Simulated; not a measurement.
**MgS: response to strain**

The parent structure is MgS in the rock salt structure (space group Fm-3m, No. 225; a = 5.230 Å). Axes: x, y, z lie along the cube axes.

Strains are applied to the cell and any free atomic positions relax; under biaxial strain the out-of-plane vector relaxes too.

Calculations: unnamed code, PBE, PAW, cutoff 420 eV, no spin-orbit coupling.

Candidates:
(a) biaxial strain +1.00 %, plane normal [001], relaxed out of plane
(b) biaxial strain −2.00 %, plane normal [001], relaxed out of plane
(c) biaxial strain +3.00 %, plane normal [001], relaxed out of plane
(d) biaxial strain +1.50 %, plane normal [001], relaxed out of plane
(e) biaxial strain +0.50 %, plane normal [001], relaxed out of plane

Order them by out-of-plane strain, lowest first.

(c) biaxial strain +3.00 %, plane normal [001], relaxed out of plane (-1.69 %), (d) biaxial strain +1.50 %, plane normal [001], relaxed out of plane (-0.87 %), (a) biaxial strain +1.00 %, plane normal [001], relaxed out of plane (-0.59 %), (e) biaxial strain +0.50 %, plane normal [001], relaxed out of plane (-0.29 %), (b) biaxial strain −2.00 %, plane normal [001], relaxed out of plane (+1.25 %)

Stability against distortions was not tested.
